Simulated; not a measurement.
Output of an unnamed-code run (abridged):

```
WARN the atoms were moved onto the symmetric positions of the space group found under crystal.symmetry.tolerance 1.0e-5 (fractional …
WARN dft: RAYON_NUM_THREADS=1 ignored (pool sized by the plan → 1); use --threads N
Pseudopotentials: kind: paw
Pseudopotential: Os, paw, valence charge 16
Crystal: 2 atoms, lattice volume = 27.467 Å³
Basis set: ecut = 420 eV, 537 PW (Γ), exchange–correlation on 40×40×60 points (8 copies of the dense FFT grid, shifted against one another)
Bands: 20, of which v1, the nominal top of the filled ones, is band 16 counted from 1 (15 counted from 0)
Symmetry: 12 space group operations
Space group: P-3m1 (ITA 164), of the structure as read, at distance tolerance 3.0e-5 Å
k-points: 168 of 1568
Initial density: superposition of atomic densities (neutral atoms: chi_scale 0, normalization atom), corrected by the library's trained network
Initial wavefunctions: pseudopotential atomic-orbital guess
Eigensolver: davidson
Functional: x = pbe(κ = 0.804, μ = 0.2195149727645171), c = pbe(β = 0.06672455060314922)
SCF iter   1: F=—  HF=-22769.029233 eV  |F-HF|=—  |Δ(HF+E_count)|=         —  Δρ=9.34e-3  dr2=8.42e-3  ethr=1.77e-3  ⟨swp⟩=4.7  Hψ=13106  notcnv=0
all-band conjugate gradients solve this SCF's bands
preconditioner: auto → none
SCF iter   2: F=—  HF=-22769.032218 eV  |F-HF|=—  |Δ(HF+E_count)|=   2.99e-3  Δρ=5.47e-3  dr2=2.87e-3  ethr=2.63e-5  ⟨swp⟩=1.9  Hψ=5754  notcnv=0
SCF iter   3: F=—  HF=-22769.033623 eV  |F-HF|=—  |Δ(HF+E_count)|=   1.40e-3  Δρ=2.52e-4  dr2=1.08e-5  ethr=8.97e-6  ⟨swp⟩=2.0  Hψ=4725  notcnv=0
SCF iter   4: F=—  HF=-22769.033632 eV  |F-HF|=—  |Δ(HF+E_count)|=   9.64e-6  Δρ=9.35e-5  dr2=6.35e-6  ethr=3.38e-8  ⟨swp⟩=2.7  Hψ=5865  notcnv=0
SCF iter   5: F=—  HF=-22769.033631 eV  |F-HF|=—  |Δ(HF+E_count)|=   1.16e-6  Δρ=4.87e-5  dr2=1.75e-6  ethr=1.98e-8  ⟨swp⟩=2.0  Hψ=4832  notcnv=0
SCF iter   6: F=—  HF=-22769.033631 eV  |F-HF|=—  |Δ(HF+E_count)|=   3.99e-7  Δρ=1.33e-5  dr2=1.16e-7  ethr=5.48e-9  ⟨swp⟩=2.0  Hψ=4669  notcnv=0
SCF iter   7: F=-22769.033631 eV  HF=-22769.033631 eV  |F-HF|=1.83e-9  |Δ(HF+E_count)|=   2.56e-8  Δρ=2.13e-6  dr2=2.28e-9  ethr=3.13e-10  ⟨swp⟩=4.0  Hψ=10511  notcnv=0
SCF 1 converged in 7 iterations: F = -22769.033631 eV  dr2 = 2.28e-9
SCF converged after 7 iterations
Free energy (F): -22769.033631 eV
Harris-Foulkes:  -22769.033631 eV  (|F-HF|=1.83e-9)
Internal energy: -22768.990879 eV  (E = F + TS)
E sigma→0 (E₀):  -22769.012255 eV
Entropy (-TS):   -0.042752 eV (-21.376 meV/atom)
Fermi energy:    26.628571 eV
--- Per-component energies (eV) ---
  E_band       = -113.162937
  E_kinetic    = 1126.857485
  E_local      = -1533.652790  (includes V_loc(G=0)·N_el)
  E_nonlocal   = -3.308232
  E_hartree    = 643.189666
  E_xc         = -534.779228
  E_vxc        = -569.974436  (∫ρ·V_xc dr)
  E_paw        = -18023.993385  (= ΣΔE_a)
  E_vpaw       = -419.464019  (= ΣTr[D̂ρ^β])
  E_aug_tail   = -0.000150  (compensation charges beyond the density's cutoff)
  E_ewald      = -4443.304243
  E_smearing   = -0.042752  (= −TS)
  E_closure    = 0.000000  (closes the sum)
  Σ components = -22769.033631   (vs F -22769.033631, Δ=0.00e0)
--- Forces (eV/Å), atoms counted from 1 ---
  atom   1  Os    -0.00000000     0.00000000    -0.96655446
  atom   2  Os     0.00000000     0.00000000     0.96655446
  max |Σ_I F_I| component: 1.11e-16 eV/Å
--- Stress (GPa, compression-positive) ---
       17.679522      -0.000000       0.000000
       -0.000000      17.679522       0.000000
        0.000000       0.000000      17.799608
  P = ⅓ Tr σ = 17.7196 GPa (177.196 kbar)
  The stress holds the Pulay correction. Without it, at fixed plane waves, as pw.x and ABINIT print it: P = 17.6211 GPa
--- Band table (eV; the first three rows and the last of 168) ---
  k-point 0: bands = ["-60.0310", "-59.9025", "-20.1022", "-19.0988", "-19.0988", "-18.9076", "-18.9076", "-18.8510", "15.4821", "18.6054", "23.4385", "23.4385", "23.6984", "24.2655", "24.2655", "25.0498", "25.0498", "26.6207", "28.3509", "28.3509"]
  k-point 1: bands = ["-60.0264", "-59.9072", "-20.0582", "-19.0919", "-19.0919", "-18.9146", "-18.9146", "-18.9010", "15.6815", "18.6340", "23.3220", "23.3220", "23.5792", "24.1529", "24.1529", "25.3281", "25.3281", "25.9945", "28.3772", "28.3772"]
  k-point 2: bands = ["-60.0132", "-59.9206", "-19.9322", "-19.0723", "-19.0723", "-19.0411", "-18.9346", "-18.9346", "16.2492", "18.6640", "23.1598", "23.1598", "23.2677", "23.8553", "23.8553", "24.6933", "25.9871", "25.9871", "28.3524", "28.3524"]
  k-point 167: bands = ["-59.8966", "-59.8945", "-19.8594", "-19.8579", "-19.5766", "-19.5085", "-19.0759", "-19.0700", "20.4394", "20.4782", "21.4371", "21.7873", "23.0387", "23.0918", "25.0130", "25.4329", "28.3334", "28.3567", "34.6072", "34.7060"]
```

The structure:

```xyz
2
Lattice="1.3582 -2.3524 0.0000 1.3582 2.3524 0.0000 0.0000 0.0000 4.2984" Properties=species:S:1:pos:R:3 pbc="T T T"
Os     1.3582     0.7841     1.1246
Os     1.3582    -0.7841     3.2238
```

Problem. Reconstruct the input of this run.

Solution. Other spellings and defaults could give the same log, and not every line can be read from it. The input that was run (DFT, PBE, plane waves, default PAW files):

Unnamed-code input:
```yaml
# Os
crystal:
  lattice:
    - [1.358175, -2.352428, 0.000000]
    - [1.358175, 2.352428, 0.000000]
    - [0.000000, 0.000000, 4.298400]
  atoms:
    - { symbol: Os, position_ang: [1.358175, 0.784144, 1.124599] }
    - { symbol: Os, position_ang: [1.358175, -0.784144, 3.223800] }
basis:
  ecutwfc: 420.0
kpoints:
  mp_grid:
    grid: [14, 14, 8]
hamiltonian:
  xc: pbe
  pseudopotentials:
    kind: paw
scf:
  occupations:
    method: fermi_dirac
    width: 0.1
output:
  forces: true
  eigenvalues: true
  stress: true
```

The starting cell has typed, rounded lattice constants, without a prior relaxation at this level. Its lattice was rescaled by up to half a per cent. One atom was moved a little off its site on purpose. Spin-orbit coupling is off. Spin polarisation is off. With a pressure of about 18 GPa the cell is away from its equilibrium volume at this level. The unnamed code's pressure includes its estimate of the finite-basis (Pulay) stress.

The unnamed code is a quantum-chemistry and plane-wave program.
